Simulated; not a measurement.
Base system: LiF in the rock salt structure (space group Fm-3m, No. 225; a = 4.0680 Å). Axes: x, y, z lie along the cube axes.

All numbers come from plane-wave PAW DFT at the PBE level (unnamed code 420 eV), without spin-orbit coupling.

Modification: tensile biaxial strain of 1.67 % in the plane normal to [111], as in epitaxy on a mismatched substrate; the out-of-plane cell vector and the atoms relax.

**Question.** How does this affect the ratio −ε⊥/ε∥ and energy relative to the base?

**Answer.** The ratio −ε⊥/ε∥ comes out as 0.37; the energy increases by 2.3 meV/atom.

No phonon test of stability was made.
